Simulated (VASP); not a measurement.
SnSe2: energy against strain

SnSe2 (1T layered, P-3m1, 26.349 Å³/atom and stress up to 0.07 GPa in the relaxed cell, c along z) under an equal strain ε along x and y, with z held. PBEsol in VASP (plane waves, PAW), 480 eV, 10×10×6 Γ-centred mesh, Gaussian smearing 0.05 eV; ions are relaxed within the symmetry of each strained cell. In the unstrained cell, which gives E0, they were left with forces of 0.04 eV/Å, so that row lies slightly high against the others.

Here s stands for strain and y for E less E0.

```csv
strain (%),E less E0 (meV/atom)
-2.00,7.74
-1.50,4.08
-0.50,0.23
0.00,0.00
2.00,8.82
3.00,?
```

Taking a parabola for y over the 5 complete rows: Least squares gives y = -0.091 + 0.2900·s + 2.0861·s². Residuals (row less fit): 0.067, -0.088, -0.056, 0.091, -0.013; standard error 0.109 (degrees of freedom: 2). Twice the quadratic coefficient over the volume, 2 × 2.0861 meV × 10⁴ × 0.1602 / 26.349 Å³, is the elastic constants 2(C11 + C12) = 254 ± 3 GPa (± standard error of the fit, which holds the terms cut off).

Question: Estimate the missing y (s = 3.00); what did the run itself give?

Answer: y = -0.091 + 0.2900 × 3.0 + 2.0861 × 3.0² = 19.554 meV/atom. The calculation gives 18.74 meV/atom, 0.814 meV/atom below the prediction (4.3 % of the range of y in the table). The row lies outside the fitted rows, so this is an extrapolation. From the scatter of the fitted rows alone, a prediction at this place has a standard error of 0.251 meV/atom, so the miss is 3.2 times that.

A polynomial of degree 3 through the 8 other runs of the series gives 18.65 there, so most of the miss is curvature that the fit leaves out. For SnSe2: without a dispersion term in the relaxation, distances and binding between the weakly bound layers, chains or molecules are unreliable, and so is what depends on them. Rows are the converged runs of the series near zero and its far end; series whose fitted rows scatter by over a few per cent of the range, as at a crossing or softening among them, aren't shown in this form. Most that stay on the fit to the last digits aren't either.
